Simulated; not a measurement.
**W with two functionals, uniaxial strain ε_zz = +5.02 %**

The parent structure is W in the bcc (W type) structure (space group Im-3m, No. 229; a = 3.184 Å; relaxed with 0.1 eV smearing). Axes: x, y, z lie along the cube axes.

(Cell as relaxed with PBE.)

Levels (PAW): PBE (420 eV, no SOC); r2SCAN (500 eV, no spin-orbit coupling).

Each level relaxes its own structure.

| base | PBE | r2SCAN |
|---|---|---|
| volume per atom | 16.14 Å³ | 15.91 Å³ |
| lattice parameter a | 6.017 bohr | 5.988 bohr |
| band gap | zero | zero |

Modification: the cell is stretched by 5.02 % along z with no lateral relaxation; the atoms relax in the strained cell.

```csv
quantity,PBE,r2SCAN
energy relative to the base (free energy F),+58 meV/atom,+61 meV/atom
"pressure (mean of the normal stresses, compression positive)",-13.1 GPa,-13.8 GPa
```

PBE's energy relative to the base lies 3.8 meV/atom below r2SCAN's; PBE's pressure lies 0.7 GPa above r2SCAN's. Neither level is exact; r2SCAN is the comparison here, not a measurement.

No phonon test of stability was made. The final runs are not spin-polarised.
